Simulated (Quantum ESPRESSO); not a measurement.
## σxx against uniaxial strain in rock-salt TiC (space group 225): C11 (Quantum ESPRESSO, PBE)

```xyz
2
Lattice="0.0000 2.1664 2.1664 2.1339 0.0000 2.1664 2.1339 2.1664 0.0000" Properties=species:S:1:pos:R:3 pbc="T T T"
Ti     0.0000     0.0000     0.0000
C      2.1339     2.1664     2.1664
```

Method of the run: PBE, GBRV 1.5 ultrasoft (PBE) pseudopotentials (plane waves; Quantum ESPRESSO). Settings: ecutwfc = 65 Ry; ecutrho = 520 Ry; occupations = smearing; smearing = fermi-dirac; degauss = 0.0036749 Ry; potentials = {Ti: ti_pbe_v1.4.uspp.F.UPF, C: c_pbe_v1.2.uspp.F.UPF}; K_POINTS = automatic 26 26 26 0 0 0; conv_thr = 1e-10 Ry; mixing_beta = 0.3. The cell above is the first row's. The rows stretch one cube axis (x) by the strain ε and hold the other two. Stress is positive in tension. In all rows fractional positions and the k mesh are held.

| ε (%) | σxx (GPa) |
|---|---|
| -1.5 | -8.24 |
| -1.0 | -5.30 |
| -0.5 | -2.53 |
| 0.0 | 0.09 |
| 0.5 | 2.58 |
| 1.0 | 4.92 |
| 1.5 | 7.14 |
| 2.0 | ? |

Taking a parabola for σxx over the 7 complete rows: Least squares gives σxx = 0.095 + 5.1207·ε - 0.2862·ε². Residuals (row less fit): -0.010, 0.012, 0.007, -0.005, -0.004, -0.010, 0.008; standard error 0.011 (degrees of freedom: 4). The slope at ε = 0, 5.1207 GPa per cent, gives C11 ≈ 100 × 5.1207 = 512 GPa, for the static lattice.

**Question.** Predict the withheld σxx at ε = 2.0 from the fit, and compare with the calculation.

**Answer.** σxx = 0.095 + 5.1207 × 2.0 - 0.2862 × 2.0² = 9.192 GPa. The calculation gives 9.22 GPa, 0.028 GPa above the prediction (0.2 % of the range of σxx in the table). The row lies outside the fitted rows, so this is an extrapolation. From the scatter of the fitted rows alone, a prediction at this place has a standard error of 0.020 GPa, so the miss is 1.4 times that.

Carrying the step between the two nearest rows on in a straight line would have given 9.36, off by 0.14; series whose last step already gives the withheld value aren't shown. The reference cell has the volume at which an earlier scan in this program and functional put its minimum by a fit. The runs keep the symmetry of the cell, so they don't test it for distortions. The unstrained cell stands at a pressure of -0.09 GPa, and the constants belong to that pressure. By symmetry this strain leaves no force on the atoms; the largest in the rows is 0.000 eV/Å. Spin polarisation is off. Without a gap such slopes are sensitive to mesh and smearing. Cutoffs and mesh are single choices, not tested for convergence of this quantity. Series with a scatter that would blur these digits, or in which a gap closes, are not shown. Strain series were run only where this level's volume lies within 10 % of a first guess from the measured size.
